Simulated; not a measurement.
We look at the surface energy of the MgB2(0001) slab, the mean of its two faces, with the listed reservoirs for the atoms in excess. Reaction: Mg (hcp) + 6 MgB2 (P6/mmm) → cell A.

Cell A: a slab of MgB2 (P6/mmm) cut along (0001), 19 atoms, hexagonal cell of 3.08 Å (8.2 Å²), symmetry P6/mmm, 20.9 Å thick under 16 Å of vacuum, in-plane vectors held at the crystal's; planes from bottom to top: Mg | B2 | Mg | B2 | Mg | B2 | Mg | B2 | Mg | B2 | Mg | B2 | Mg; all atoms within 0.5 Å of the crystal's sites, so no reconstruction; spin state with PBE: run without spin, k-point mesh 11×11×1.
```yaml
crystal:
  lattice:
    - [3.07746, 0.00000, 0.00000]
    - [-1.53873, 2.66516, 0.00000]
    - [0.00000, 0.00000, 37.09796]
  atoms:
    - { symbol: Mg, position: [0.00000, 0.00000, 0.21799] }
    - { symbol: B, position: [0.66667, 0.33333, 0.26314] }
    - { symbol: B, position: [0.33333, 0.66667, 0.26314] }
    - { symbol: Mg, position: [0.00000, 0.00000, 0.31066] }
    - { symbol: B, position: [0.66667, 0.33333, 0.35750] }
    - { symbol: B, position: [0.33333, 0.66667, 0.35750] }
    - { symbol: Mg, position: [0.00000, 0.00000, 0.40503] }
    - { symbol: B, position: [0.66667, 0.33333, 0.45261] }
    - { symbol: B, position: [0.33333, 0.66667, 0.45261] }
    - { symbol: Mg, position: [0.00000, 0.00000, 0.50000] }
    - { symbol: B, position: [0.66667, 0.33333, 0.54739] }
    - { symbol: B, position: [0.33333, 0.66667, 0.54739] }
    - { symbol: Mg, position: [0.00000, 0.00000, 0.59497] }
    - { symbol: B, position: [0.66667, 0.33333, 0.64250] }
    - { symbol: B, position: [0.33333, 0.66667, 0.64250] }
    - { symbol: Mg, position: [0.00000, 0.00000, 0.68934] }
    - { symbol: B, position: [0.66667, 0.33333, 0.73686] }
    - { symbol: B, position: [0.33333, 0.66667, 0.73686] }
    - { symbol: Mg, position: [0.00000, 0.00000, 0.78201] }
```

Reference: Mg (hcp, P6₃/mmc), 2 atoms in the cell, k-point mesh 24×24×12 on the run's own vectors. Conventional cell: a = b = 3.195 Å, c = 5.197 Å, α = β = 90.00°, γ = 120.00°.

Reference: MgB2 (P6/mmm), 3 atoms in the cell, a perfect crystal on lattice vectors that match the other cells', k-point mesh 11×11×8 on the run's own vectors.

Computed with an electronic-structure code (plane waves, PAW), the program's default PAW set, cutoff 420 eV, 500 eV for r2SCAN. The structures are at rest with PBE, within the held lattices; other levels are single points on them. Neutral cells; Fermi-Dirac smearing of at most 0.10 eV in the solids, energies taken to zero width. The lattices are those relaxed with PBE, so at other levels the solids can be strained, which adds to the spread. A dispersion term (D3(BJ), or D4 for r2SCAN) was computed beside these levels and is taken off wherever the name lacks it. No zero-point or thermal terms. No structure search was made; lower ones may exist. Values are for these cell sizes.

Question: Estimate the value that r2SCAN returns for this input.

Answer: 1.03 J/m², for Mg (hcp) + 6 MgB2 (P6/mmm) → cell A.

Question: What do the other levels give, and how wide is the spread?

Answer: 
```tsv
Level	value (J/m²)	less r2SCAN
PBE	0.93	-0.10
```

The levels span 0.10 J/m², from PBE (0.93) to r2SCAN (1.03).

The program is an electronic-structure code.
